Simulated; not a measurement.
Results of PBE (PAW) for Al4C3 (R-3m, No. 166).

Settings: plane-wave cutoff 520 eV, scalar-relativistic PAW data made under PBE.

Computed at the level's own relaxed cell.

Question: Estimate the equilibrium volume per atom, equilibrium lattice constant a and lattice parameter c that the calculation returns.

Answer: 
- equilibrium volume per atom: 11.66 Å³/atom
- equilibrium lattice constant a: 3.355 Å
- lattice parameter c: 25.124 Å

Note: the bulk modulus comes from volumes at which shape and atoms were relaxed.

Static lattice: no zero-point or thermal effects.

Cost on a shared machine: roughly 11 core-minutes.

The program is an electronic-structure code.
